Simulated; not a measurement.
# CsCl-type AgF (model structure): enthalpy of formation by level of theory

No measured value is used here.

| level (code) | value (eV/atom) |
|---|---|
| LDA | -0.962 |
| PBE | … |
| PBEsol | -0.848 |
| r²SCAN | -1.145 |
| HSE06 | -1.013 |
| PBE0 | … |

Question: What belongs in the gaps?

Answer: 
- PBE, value (eV/atom): -0.901
- PBE0, value (eV/atom): -1.025

A second code gives formation enthalpies about 0.08 eV per F atom lower, so the absolute values are less certain than their digits suggest. HSE06, PBE0: hybrids on metals are sensitive to the k mesh and can open a false gap. Values are at the level's own relaxed cell; PBE0 at the r²SCAN cell. The program's density-functional and Hartree–Fock values are scalar-relativistic unless marked +SOC, with PAW data made under PBE.

A model structure was made by putting elements into a prototype or built by hand; it is no filed structure, need not be a known phase, and can be a saddle point held by its symmetry.
